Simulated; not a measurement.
An input for Y-slab on MoTe2 (a run towards one local minimum of the spacing) (MoTe2 trigonal-prismatic (1H); facing atoms over hollows or bridges; layers strained to one cell):

Input:
```yaml
crystal:
  lattice:
    - [3.503610285, 0.0, 0.0]
    - [-1.751805143, 3.034215512, 0.0]
    - [0.0, 0.0, 32.95]
  atoms:
    - { symbol: Te, position: [0.666666667, 0.333333333, 0.279471635] }
    - { symbol: Mo, position: [0.333333333, 0.666666667, 0.334651964] }
    - { symbol: Te, position: [0.666666667, 0.333333333, 0.390773628] }
    - { symbol: Y, position: [0.333333333, 0.666666667, 0.463808473] }
    - { symbol: Y, position: [0.666666667, 0.333333333, 0.550262043] }
    - { symbol: Y, position: [0.333333333, 0.666666667, 0.637720724] }
    - { symbol: Y, position: [0.666666667, 0.333333333, 0.723281131] }
  symmetry: { detect: true }
basis:
  ecutwfc: 500
  ecutrho_ratio: 4
  xc_grid: 4
kpoints:
  mp_grid: { grid: [15, 15, 1] }
hamiltonian:
  xc: r2scan
  dispersion: none
  pseudopotentials: { kind: paw }
scf:
  n_extra_bands: 19
  occupations: { method: fermi_dirac, width: 0.05 }
  convergence: { dr2_threshold: 0.000000001 }
output:
  eigenvalues: true
efield:
  axis: 3
  dipole_correction: true
```

Calculation: r2SCAN (plane waves to 500 eV, PAW). No spin–orbit coupling; the runs are not spin-polarised. Its k-point mesh 15×15×1, Fermi–Dirac width 0.05 eV. A dipole correction is on.

Task: What does the end of the output print (band table and long remarks left out, numbers rounded to eight decimals)?

Result: 
```
SCF converged after 14 iterations
Free energy (F): -34396.231540 eV
Harris-Foulkes:  -34396.231540 eV  (|F-HF|=1.46e-11)
Internal energy: -34396.155403 eV  (E = F + TS)
E sigma→0 (E₀):  -34396.193472 eV
Entropy (-TS):   -0.076138 eV (-10.877 meV/atom)
Fermi energy:    4.865794 eV
Dipole field:    D = 0.018046 V/Å  (p = 0.034933 e·Å, saw-weighted, corrected)
Work function:   Φ+ = 3.4159 eV   Φ− = 4.0105 eV
Levels:          The Fermi level and band energies are counted from a zero that moves with the ramp; work functions are not
--- Per-component energies (eV) ---
  E_band       = -1720.516841
  E_kinetic    = 2026.863901
  E_local      = -98163.489804  (includes V_loc(G=0)·N_el)
  E_nonlocal   = -275.474290
  E_hartree    = 48553.950611
  E_xc         = -1081.277386
  E_vxc        = -1368.819092  (∫ρ·V_xc dr)
  E_paw        = -23958.995056  (= ΣΔE_a)
  E_vpaw       = -1128.993537  (= ΣTr[D̂ρ^β])
  E_aug_tail   = -0.000064  (compensation charges beyond the density's cutoff)
  E_vtau       = 79.357175  (kinetic-family band-sum trace: ∫τ·v_τ [+ j·A + Jᵃ·Aᵃ] dr)
  E_efield     = 0.000315  (sawtooth field / dipole correction)
  E_vefield    = 2.134730  (∫n·V_field dr)
  E_ewald      = 38502.533676
  E_core_change = -0.267307  (= ΣΔE_core)
  E_smearing   = -0.076138  (= −TS)
  E_closure    = 0.000000  (closes the sum)
  Σ components = -34396.231540   (vs F -34396.231540, Δ=0.00e0)
```

Cost: around 2.4 core-minutes (rough).
